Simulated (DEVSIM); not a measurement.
Structure: TiN/TiO2/p-In0.53Ga0.47As capacitor, at 400 K.

Layer 1 from the left is TiO2, thickness (nm) 3.20. Layer 2 from the left is In0.53Ga0.47As, thickness (nm) 830, Na (cm⁻³) 4.7e17.

Metal gate on the left, work function 4.7 eV. Fixed charge at the semiconductor interface 1e12 cm⁻² (in units of +e); interface traps 1e12 cm⁻² eV⁻¹, uniform in energy, neutral level at 0.7 of the gap above the valence band.

This is a model device: material constants are rounded textbook-type values typed into the input, and sizes, dopings and lifetimes were drawn at random. Values at 300 K; Nc and Nv go as T^1.5, mobilities as T to minus their exponent, the gap by Varshni's rule with the affinity fixed.

TiO2: gap (eV) 3.2, affinity (eV) 3.9, permittivity 60. In0.53Ga0.47As: gap (eV) 0.74, affinity (eV) 4.51, permittivity 13.9, Nc (cm⁻³) 2.1e17, Nv (cm⁻³) 7.7e18, Varshni α (eV/K) 0.00035, Varshni β (K) 190.

DEVSIM, 1D Poisson equation in equilibrium, Boltzmann statistics, complete ionisation; no quantum confinement or tunnelling. Metal contacts follow the ideal Schottky-Mott rule: no Fermi-level pinning, no interface dipoles.

Question: What does the simulation give for the minimum of the low-frequency capacitance, the flat-band voltage?

Answer: minimum of the low-frequency capacitance 0.474 μF/cm²; flat-band voltage -0.42 V.
